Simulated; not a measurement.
Si vacancy + 1 H in 4H silicon carbide (start: the Si(k) site; 1 H on the vacancy's neighbours; 96-site cell, 2×2×2 shifted sampling). Calculation: PBE, PAW (plane waves to 420 eV). Total energies of the localised charge states, counted from that of charge 0, and their image corrections (point charge with alignment); the host's valence-band maximum lies at 9.362 eV on the cells' energy zero and its gap is 2.23 eV.

```tsv
charge	moment (μB)	E − E(first) (eV)	correction (eV)
0	1.0	0.000	0.000
−1	0 in all, 0.28 on one atom	9.794	0.378
−2	1.0	19.911	1.101
```

Q: Derive the transition levels above the valence-band maximum and say which of them are thermodynamic.

A: A level is the Fermi energy at which two charges have equal formation energy: ε(q/q′) = [E(q′) + corr(q′) − E(q) − corr(q)] / (q − q′) − E_VBM.
ε(0/−1) = [(9.794 + 0.378) − (0.000 + 0.000)] / 1 − 9.362 = 0.81 eV
ε(−1/−2) = [(19.911 + 1.101) − (9.794 + 0.378)] / 1 − 9.362 = 1.48 eV
Thermodynamic levels at least 0.1 eV inside the gap: (0/−1) at 0.81 eV; (−1/−2) at 1.48 eV. Corrections reach 1.10 eV, so the outer levels may be off by several tenths of an eV. Only the charges listed were compared. Charge 0 was started only at 1 μB, so three parallel spins on the carbon dangling bonds weren't tried, and charge −1 went from a start at 2 μB to 0 in all, so no triplet was compared. Other spin states could lie lower and shift both levels. The geometries come from one start. Flagged in the runs: a host whose relaxation on this sampling wasn't shown to rest.
